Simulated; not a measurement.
PbTe: band gap against strain

PbTe (rock salt, Fm-3m, 35.440 Å³/atom at rest) under an equal strain ε in the (111) plane with the normal axis free, as in a coherent film. PBE in a plane-wave DFT program (PAW, default set), 420 eV, 9×9×9 Γ-centred mesh, Fermi-Dirac smearing 0.05 eV; ions are relaxed within the symmetry of each cell. Gaps are the smallest over the k-mesh and a band path, without spin-orbit coupling; in all rows the valence edge lies at about 0.8 Å⁻¹ from Γ and the conduction edge at about 0.8 Å⁻¹ from Γ.

Here s stands for strain and Eg for gap.

```csv
strain (%),gap (eV)
0.00,0.83
0.42,0.79
0.83,0.74
1.25,0.70
2.50,?
```

### Question
Using a straight line, estimate the missing Eg at s = 2.50 from the other rows, showing the fit.

### Answer
Means: s 0.62500, Eg 0.765. About the means, the sum of products is -0.091500 and the sum of squares of s is 0.86530; the slope is their ratio. Least squares gives Eg = 0.831 - 0.1057·s. Residuals (row less fit): -0.001, 0.003, -0.003, 0.001; standard error 0.003 (degrees of freedom: 2). Over these rows the gap moves by -11 ± 0.4 eV per unit strain. At the withheld row, Eg = 0.831 - 0.1057 × 2.50 = 0.567 eV. The calculation gives 0.58 eV, 0.013 eV above the prediction (5.2 % of the range of Eg in the table). The row lies outside the fitted rows, so this is an extrapolation. The fitted rows scatter only by rounding.

Spin-orbit coupling is left out, which can shift this property for TePb. Rows are the converged runs of the series near zero and its far end; series whose fitted rows scatter by over a few per cent of the range, as at a crossing or softening among them, aren't shown in this form. Most that stay on the fit to the last digits aren't either.
